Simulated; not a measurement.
## The (10-10) surface of hexagonal La2O3 in its 1x1 cell (cut with top plane O, bottom plane O), relaxed from an ideal cut (the real face may reconstruct), outermost plane spacing 1.14 Å in the ideal cut (one of several cuts of this face), with 1 O a cell over the bulk's ratio, from a spin-polarised start

Computed with PBE (plane waves to 420 eV, PAW).

Slab: 21 atoms, La8O13, 13.7 Å thick at the start; k 7x4x1, smearing 0.025 eV, dipole-corrected; all atoms relaxed; symmetry of the start imposed; spin-polarised from one start with parallel moments (other orders not tried), ending with about 2.0 μB a cell, a value that depends on the mesh; orders that need a larger cell were not tried, no spin-orbit, no U. Its gap by band count is narrow, 0.09 eV on this mesh, and the smearing reaches across it.

| Item | Value |
|---|---|
| ionisation potential (bulk valence edge below the top vacuum level) | 5.52 eV |
| energy released by relaxation | 1.90 eV |
| cost | about 30 core-minutes (a rough figure) |
